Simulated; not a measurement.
Consider ZrO$_{2}$ (space group Pca2_1, No. 29).

```yaml
crystal:
  lattice:
    - [5.25663, 0.00000, 0.00000]
    - [0.00000, 5.05013, 0.00000]
    - [0.00000, 0.00000, 5.07040]
  atoms:
    - { symbol: Zr, position: [0.03136, 0.26723, 0.24730] }
    - { symbol: Zr, position: [0.96864, 0.73277, 0.74730] }
    - { symbol: Zr, position: [0.53136, 0.73277, 0.24730] }
    - { symbol: Zr, position: [0.46864, 0.26723, 0.74730] }
    - { symbol: O, position: [0.36719, 0.07007, 0.10870] }
    - { symbol: O, position: [0.63281, 0.92993, 0.60870] }
    - { symbol: O, position: [0.86719, 0.92993, 0.10870] }
    - { symbol: O, position: [0.13281, 0.07007, 0.60870] }
    - { symbol: O, position: [0.23208, 0.53820, 0.99999] }
    - { symbol: O, position: [0.76792, 0.46180, 0.49999] }
    - { symbol: O, position: [0.73208, 0.46180, 0.99999] }
    - { symbol: O, position: [0.26792, 0.53820, 0.49999] }
```

Cartesian axes are those of the cell as printed.

Method: PBEsol, PAW, cutoff 420 eV, scalar-relativistic without spin-orbit coupling.

Strains are applied to the cell and any free atomic positions relax; under biaxial strain the out-of-plane vector relaxes too.

One change was made to it. Results:

| quantity | base | after |
|---|---|---|
| pressure (mean of the normal stresses, compression positive) | -0.01 GPa | -1.61 GPa |
| energy relative to the base (free energy F) | 0 meV/atom | +0.8 meV/atom |
| shortest interatomic distance | 2.035 Å | 2.037 Å |

**Question.** Name the change that was made.
A) isotropic strain +1.68 %
B) uniaxial strain ε_zz = +0.80 %
C) isotropic strain −2.96 %
D) biaxial strain +2.07 %, plane normal [001], relaxed out of plane
E) isotropic strain +1.39 %

**Answer.** B, uniaxial strain ε_zz = +0.80 %. For comparison, the energy relative to the base in the other runs: isotropic strain +1.39 % gives +12 meV/atom; isotropic strain +1.68 % gives +17 meV/atom; biaxial strain +2.07 %, plane normal [001], relaxed out of plane gives +12 meV/atom; isotropic strain −2.96 % gives +62 meV/atom.

Stability against distortions was not tested. This is not the structure that ZrO2 has at room temperature and ambient pressure.
